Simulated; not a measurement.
Formation energy of the neutral and −1 charge states of N_O in metastable alpha Ga2O3 (start: the O site; 120-site cell, 2×2×2 Γ-centred sampling) against the Fermi level, Ga-rich (Δμ(O) = -2.99 eV, Δμ(N) = -0.88 eV, bounded by wurtzite GaN; only phases computed here count, gases as isolated molecules at 0 K). Calculation: PBE, PAW (plane waves to 420 eV).

Charges from +1 to −1 were run; one beyond them could lie lower near a band edge.

Cell and caveats: 120-site cell; 2×2×2 Γ-centred k-points; host gap 2.40 eV; charged states image-corrected; energies good to tenths of an eV; flagged in the runs: a host whose relaxation on this sampling wasn't shown to rest, a strain field that reaches the edge of the cell.

Left out: charge +1, in which N moves off its site and binds a neighbouring O at 1.61 Å. It lies below the neutral state for Fermi levels up to about 0.58 eV above the VBM.

```json
[
 {"E_F − E_VBM (eV)": "0.00", "q = 0": "2.76", "q = −1": "3.79"},
 {"E_F − E_VBM (eV)": "0.30", "q = 0": "2.76", "q = −1": "3.49"},
 {"E_F − E_VBM (eV)": "0.60", "q = 0": "2.76", "q = −1": "3.19"},
 {"E_F − E_VBM (eV)": "0.90", "q = 0": "2.76", "q = −1": "2.89"},
 {"E_F − E_VBM (eV)": "1.20", "q = 0": "2.76", "q = −1": "2.59"},
 {"E_F − E_VBM (eV)": "1.50", "q = 0": "2.76", "q = −1": "2.29"},
 {"E_F − E_VBM (eV)": "1.80", "q = 0": "2.76", "q = −1": "1.99"},
 {"E_F − E_VBM (eV)": "2.10", "q = 0": "2.76", "q = −1": "1.69"},
 {"E_F − E_VBM (eV)": "2.40", "q = 0": "2.76", "q = −1": "1.39"}
]
```

Crossings of the lowest lines: (0/−1) at 1.03 eV.
